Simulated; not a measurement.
Functionals compared on the (110) surface of 3C silicon carbide in its 1x1 cell (cut with top plane C + Si, bottom plane C + Si), relaxed from an ideal cut (the real face may reconstruct), outermost plane spacing 1.55 Å in the ideal cut, in the program (plane waves, PAW). The structure was relaxed with PBE; the other rows are single points on it, each with its references at the same level. Cutoff 420 eV (500 eV for r2SCAN). Ionisation potential less electron affinity is the bulk band gap; PBE's edges come from a band calculation, the others move with the bulk's levels on the slab's mesh. HSE06 used the coarser mesh 5x4x1.

Set-up: 16 atoms, C8Si8, 10.8 Å thick at the start; mesh 8x6x1; 0.025 eV smearing; dipole correction on; all atoms relaxed; start symmetry kept, larger cells not searched; no spin, no spin-orbit, no U. These notes are the PBE run's.

A dash marks a value that is undefined for that row or was read on another mesh.

```csv
functional,surface energy (J/m²),ionisation potential (eV),electron affinity (eV),gap of the slab on its k-mesh (eV),highest filled level below the top vacuum level (eV),rough cost of the single point
PBE,2.90,6.04,4.67,0.37,5.51,–
LDA,3.21,6.31,4.98,0.32,5.76,very roughly 29 core-seconds
PBEsol,3.09,6.07,4.82,0.33,5.57,about 29 core-seconds (a rough figure)
RPBE,2.75,5.93,4.54,0.39,5.41,very roughly 26 core-seconds
r2SCAN,?,?,?,?,?,about 60 core-seconds (a rough figure)
HSE06,3.16,6.63,4.39,–,–,around 5 core-minutes (rough)
```

Question: What belongs in the gaps?

Answer: 
- r2SCAN, surface energy (J/m²): 3.14
- r2SCAN, ionisation potential (eV): 6.26
- r2SCAN, electron affinity (eV): 4.53
- r2SCAN, gap of the slab on its k-mesh (eV): 0.62
- r2SCAN, highest filled level below the top vacuum level (eV): 5.71

The program is a first-principles code.
